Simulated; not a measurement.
Start of a relaxation of rock-salt TiN (1 1 0) on tetragonal HfO2 (1 0 0), 1 Al on Ti sites at each interface (film strained to the substrate, started from cuts of the bulks and a machine-learned relaxation; slabs Hf16O32 and N18Ti16Al2, which can lie off the formulas), prepared with a machine-learned potential, which had already distorted the oxide away from the tetragonal structure it was cut from (inner Hf atoms have seven O neighbours instead of eight):

```xyz
84
Lattice="5.2641 0.0000 -0.0272 0.0000 7.2087 -0.0340 -0.1297 3.1817 24.8387" Properties=species:S:1:pos:R:3 pbc="T T T"
Hf     3.2436     1.9630     1.0347
Hf     3.1557     5.7090     1.3203
Hf     0.5986     7.6181     2.5981
Hf     0.5034     4.0661     2.5475
O      4.3259     7.3549     1.2288
O      4.6174     4.4543     0.5803
O      1.8589     7.4984     0.5909
O      2.1837     3.7815     1.4458
O      4.9567     2.3004     2.1896
O      4.3870     5.5383     3.0094
O      2.2997     1.5552     2.8745
O      1.7941     5.8933     2.9145
Hf     2.4882     1.9682     4.9198
Hf     2.9612     5.3273     4.7362
Hf    -0.3138     7.5516     6.4155
Hf     0.0930     3.7183     6.2786
O      3.1772     7.3349     5.1468
O      3.8869     3.4659     4.6504
O      0.5108     7.9787     4.5675
O      1.2833     3.7230     4.4257
O      3.9405     2.1189     6.7673
O      4.7059     5.5781     5.8964
O      1.3372     2.0282     6.6882
O      2.0198     4.9571     6.5134
Hf     2.5008     1.6552     8.4631
Hf     2.1133     5.4951     8.4592
Hf    -0.2721     7.2817    10.0087
Hf    -0.7276     3.8978    10.0237
O      3.5217     7.0741     8.0911
O      2.7337     3.6419     8.9447
O      0.8604     7.2043     8.1808
O      0.1759     4.2214     8.2650
O      4.2665     1.8792     9.7093
O      3.5485     5.7387    10.2687
O      1.7003     1.1992    10.3171
O      0.8977     5.5077    10.2584
Hf     1.7315     1.6420    12.3212
Hf     1.7855     5.2120    12.0082
Hf    -0.9976     7.0734    13.8886
Hf    -0.7844     3.5244    13.4690
O      2.5930     6.8736    12.7005
O      3.0819     3.6650    11.9058
O      0.0329     7.5911    12.0603
O      0.4480     3.3372    11.7600
O      3.3916     8.9976    13.5164
O      3.3916     5.0255    14.5789
O      0.6426     9.3615    14.0661
O      0.2960     5.3612    13.3403
N      2.3233     3.0197    16.2872
N      0.4710     5.3560    16.2503
N      4.0583     7.6688    15.9107
N      4.8846     2.9888    17.4825
N      3.1223     5.4117    17.5758
N      1.3879     7.8039    17.4903
N      4.0269     7.8114    19.0876
N      2.2635     2.9891    19.1319
N      0.4860     5.4200    19.1304
N      1.4009     7.7989    20.5694
N      4.8890     3.0334    20.5746
N      3.1304     5.4283    20.6104
N      0.5282     5.4236    22.2860
N      4.0531     7.7931    22.1049
N      2.2568     3.0723    22.1675
N      3.0764     5.3700    23.7646
N      1.4517     7.8905    23.4983
N      4.9282     3.0343    23.4143
Ti     3.1669     8.9649    17.5005
Ti     1.3647     4.1876    17.6397
Ti     4.8835     6.6393    17.5397
Al     3.9486     4.2908    16.2771
Ti     2.1721     6.4882    16.2099
Ti     0.6365     9.0891    16.1206
Ti     4.9060     6.6005    20.5796
Ti     3.1483     9.0187    20.5344
Ti     1.3687     4.2387    20.6148
Ti     0.5107     9.0205    19.0674
Ti     3.9939     4.2104    19.1365
Ti     2.2530     6.6164    19.1138
Al     1.3126     4.0610    23.5809
Ti     5.0179     6.8079    23.5597
Ti     3.2245     9.0697    23.3307
Ti     2.2828     6.5948    22.1864
Ti     0.5387     9.0274    22.0364
Ti     4.0170     4.2877    22.1598
```

The numbers are results of PBE (plane waves to 420 eV, PAW), not measurements. Spin–orbit coupling is left out; the runs are not spin-polarised. Its k-point mesh 5×4×1, Fermi–Dirac width 0.05 eV.

Held fixed: cell quantities a, b, gamma; free forces relaxed under 0.04 eV/Å.

Question: What does it relax into, and how much energy is released?

Answer: The energy falls by 1.273 eV, and the end has space group P1.

```xyz
84
Lattice="5.2639 -0.0001 -0.0469 -0.0001 7.2086 -0.0545 -0.2230 3.1107 24.7679" Properties=species:S:1:pos:R:3 pbc="T T T"
Hf     3.1205     2.0891     0.9700
Hf     2.9317     5.8012     1.2226
Hf     0.4234     7.7602     2.5103
Hf     0.3075     4.2037     2.5498
O      4.1514     7.4486     1.1506
O      4.4377     4.6547     0.3407
O      1.6984     7.7087     0.5240
O      1.9986     3.8651     1.4283
O      4.8395     2.4340     2.0476
O      4.1271     5.5955     2.9301
O      2.1808     1.6067     2.8747
O      1.5384     6.0071     2.8474
Hf     2.3257     2.0273     4.8723
Hf     2.7667     5.3783     4.6542
Hf    -0.4831     7.6006     6.3626
Hf    -0.0972     3.7745     6.2576
O      2.9085     7.3549     5.1771
O      3.7330     3.5262     4.5948
O      0.2502     8.1193     4.4889
O      1.1261     3.8054     4.3744
O      3.7470     2.1670     6.6986
O      4.5812     5.6514     5.7470
O      1.1362     2.0767     6.6565
O      1.8999     4.9321     6.4955
Hf     2.3397     1.6550     8.3890
Hf     1.9675     5.4890     8.4345
Hf    -0.4284     7.2648     9.9200
Hf    -0.8886     3.8856    10.0751
O      3.3810     7.0753     8.0111
O      2.5228     3.6153     8.9694
O      0.7205     7.1930     8.0733
O     -0.0866     4.2887     8.2116
O      4.1903     1.9035     9.5611
O      3.3647     5.7391    10.1714
O      1.6235     1.1191    10.2321
O      0.7184     5.4666    10.2240
Hf     1.6476     1.5795    12.2628
Hf     1.6811     5.2091    11.9629
Hf    -1.0084     7.1126    13.8476
Hf    -0.8203     3.4435    13.5308
O      2.5252     6.8538    12.6699
O      3.0293     3.7042    11.8934
O     -0.1002     7.5616    11.9080
O      0.3974     3.2737    11.7628
O      3.2601     9.0000    13.4553
O      3.3154     5.1350    14.6442
O      0.5087     8.9516    13.9895
O      0.1943     5.3528    13.3060
N      2.3071     2.8757    16.2294
N      0.5823     5.2578    16.2158
N      4.0588     7.6237    15.9090
N      4.9507     2.8874    17.5293
N      3.2435     5.2360    17.5029
N      1.4541     7.6860    17.4257
N      4.1165     7.6767    18.9894
N      2.3546     2.8544    19.0934
N      0.5953     5.3002    19.1006
N      1.5039     7.6741    20.5410
N      4.9901     2.9014    20.5113
N      3.2437     5.2962    20.5626
N      0.6284     5.2979    22.2515
N      4.1805     7.6592    22.0085
N      2.3687     2.9409    22.1410
N      3.1077     5.2366    23.6471
N      1.5669     7.8071    23.5209
N      5.0026     2.8955    23.3148
Ti     3.1856     8.8541    17.3820
Ti     1.4511     4.0633    17.6254
Ti     5.0014     6.4910    17.4313
Al     4.0847     4.0929    16.1261
Ti     2.2895     6.2706    16.1223
Ti     0.5890     9.0668    16.0096
Ti     4.9991     6.4786    20.5466
Ti     3.2581     8.8749    20.4970
Ti     1.4843     4.1085    20.6048
Ti     0.6145     8.8484    18.9965
Ti     4.1083     4.0771    19.0554
Ti     2.3434     6.4999    19.0190
Al     1.3586     3.9457    23.5127
Ti     5.1466     6.7453    23.5084
Ti     3.3801     8.8874    23.2924
Ti     2.3820     6.4994    22.1336
Ti     0.6518     8.8941    21.9996
Ti     4.1031     4.1291    22.1320
```
